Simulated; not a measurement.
A structure of PtTe2 on PtTe2 (PtTe2 octahedral (1T); facing atoms over hollows or bridges) off equilibrium:

```yaml
crystal:
  lattice:
    - [3.97348, 0.00000, 0.00000]
    - [-1.98674, 3.44113, 0.00000]
    - [0.00000, 0.00000, 26.86000]
  atoms:
    - { symbol: Te, position: [0.66667, 0.33333, 0.33507] }
    - { symbol: Pt, position: [0.00000, 0.00000, 0.38682] }
    - { symbol: Te, position: [0.33333, 0.66667, 0.43857] }
    - { symbol: Te, position: [0.66667, 0.33333, 0.56143] }
    - { symbol: Pt, position: [0.33333, 0.66667, 0.61318] }
    - { symbol: Te, position: [0.00000, 0.00000, 0.66493] }
```

The numbers are results of PBE+D3(BJ) (plane waves to 420 eV, PAW), not measurements. Scalar-relativistic, without spin–orbit coupling. Its k-point mesh 12×12×1, Fermi–Dirac width 0.05 eV. A dipole correction is on.

Question: What forces act on the atoms (eV/Å, in the order given)?

Answer: 
```json
[
 {"atom": "Te1", "Fx": "0.000", "Fy": "0.000", "Fz": "-0.216"},
 {"atom": "Pt2", "Fx": "0.000", "Fy": "0.000", "Fz": "0.146"},
 {"atom": "Te3", "Fx": "0.000", "Fy": "0.000", "Fz": "0.299"},
 {"atom": "Te4", "Fx": "0.000", "Fy": "0.000", "Fz": "-0.342"},
 {"atom": "Pt5", "Fx": "0.000", "Fy": "0.000", "Fz": "-0.094"},
 {"atom": "Te6", "Fx": "0.000", "Fy": "0.000", "Fz": "0.207"}
]
```
